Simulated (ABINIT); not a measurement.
A user runs ABINIT on BaTl2 (P6_3/mmc, 6 atoms in the cell) and asks whether the run is sound. The aim is a self-consistent single point with DFT, PBEsol, plane waves, norm-conserving pseudopotentials (PseudoDojo nc-sr-04 PBEsol standard).

Cell that was meant: a = 5.2941 Å, b = 5.2941 Å, c = 8.6283 Å, α = 90.00°, β = 90.00°, γ = 120.00°.

Part of the input:

```
         0.6666666667    0.3333333333    0.5462700000
         0.6666666667    0.3333333333    0.9537300000
         0.3333333333    0.6666666667    0.0462700000
cellcharge 1
ecut 62 Ry
ixc -116133
occopt 7
```

Output (repeated stretches shortened):

```
 Symmetries : space group P6_3/m m c (#194); Bravais hP (primitive hexag.)

 -outvars: echo values of preprocessed input variables --------
   [... lines left out ...]

 getcut: wavevector=  0.0000  0.0000  0.0000  ngfft=  54  54  90
         ecut(hartree)=     31.000   => boxcut(ratio)=   2.15405

12 -116133 3 -1 1938                          pspcod,pspxc,lmax,lloc,mmax
     nproj     2     2     2     2

12 -116133 2 -1 2008                          pspcod,pspxc,lmax,lloc,mmax
     nproj     2     2     2     0

   1.39751108E+04                                ecore*ucvol(ha*bohr**3)

_setup2: Arith. and geom. avg. npw (full set) are   11652.656   11652.627
--- !BeginCycle
solver: {iscf: 7, nstep: 100, nline: 4, wfoptalg: 0, }
tolerances: {toldfe: 1.00E-09, }
...

     iter   Etot(hartree)      deltaE(h)  residm     vres2
 ETOT  1  -297.81997035265    -2.978E+02 1.948E-01 4.201E+02
 ETOT  2  -299.03805276664    -1.218E+00 1.433E-02 1.358E+02
 ETOT  3  -299.05514145699    -1.709E-02 2.999E-03 1.138E+01
 ETOT  4  -299.05595158563    -8.101E-04 5.689E-03 1.926E+00
 ETOT  5  -299.05612826400    -1.767E-04 1.698E-03 1.044E-01
   [... 5 lines left out ...]
 ETOT 11  -299.05615007944    -3.451E-09 1.011E-04 2.929E-06
 ETOT 12  -299.05615008053    -1.094E-09 5.569E-05 5.968E-07
 ETOT 13  -299.05615008074    -2.055E-10 5.819E-05 4.032E-07
 ETOT 14  -299.05615008082    -8.100E-11 7.447E-05 4.196E-08
 At SCF step   14, etot is converged :
  for the second time, diff in etot=  8.100E-11 < toldfe=  1.000E-09

 Cartesian components of stress tensor (hartree/bohr^3)
  sigma(1 1)=  2.42972851E-04  sigma(3 2)=  0.00000000E+00
  sigma(2 2)=  2.42972851E-04  sigma(3 1)=  0.00000000E+00
  sigma(3 3)=  2.52343042E-04  sigma(2 1)= -3.90829506E-14

 ----iterations are completed or convergence reached----

 reduced coordinates (array xred) for    6 atoms
       0.000000000000      0.000000000000      0.250000000000
       0.000000000000      0.000000000000      0.750000000000
       0.333333333333      0.666666666667      0.453730000000
       0.666666666667      0.333333333333      0.546270000000
       0.666666666667      0.333333333333      0.953730000000
   [... lines left out ...]
 Fermi (or HOMO) energy (eV) =   5.13115   Average Vxc (eV)=  -9.59793
total_energy        : -2.99056150080821E+02
   [... lines left out ...]
monopole_correction :  1.12079552333143E-01
monopole_correction_eV:  3.04983972139411E+00
...

-Cartesian components of stress tensor (GPa)         [Pressure= -7.2404E+00 GPa]
- sigma(1 1)=  7.14850687E+00  sigma(3 2)=  0.00000000E+00
- sigma(2 2)=  7.14850687E+00  sigma(3 1)=  0.00000000E+00
- sigma(3 3)=  7.42418735E+00  sigma(2 1)= -1.14985991E-09

 Calculation completed.
```

**Question.** Can these results be used? Check the input.

**Answer.** The run is not sound. The fault is an unintended net charge. A charged periodic cell changes the electron count and is neutralised by a uniform background, so energy, forces and pressure belong to another system. To fix it, remove the charge. The run converged in 14 iterations without an error; against the sound input the pressure goes from -1.40 to -7.24 GPa and the largest force goes from 0.033 to 0.209 eV/Å.

The sound input it was made from differs as follows (other fixes are possible):
```diff
-cellcharge 1
```

With that input, the run converged in 14 iterations: free energy E − TS -8132.54 eV; Fermi level (on the code's own zero) 5.34 eV; pressure -1.40 GPa; largest force (vector length) 0.033 eV/Å (DFT, PBEsol, plane waves, norm-conserving pseudopotentials (PseudoDojo nc-sr-04 PBEsol standard)).

On the sound input: the starting cell comes from a database of computed structures (which also holds hypothetical and non-ambient phases and stackings), without a prior relaxation at this level. Without a gap this mesh is coarse (it stands for a supercell whose shortest vector is 17 Å).
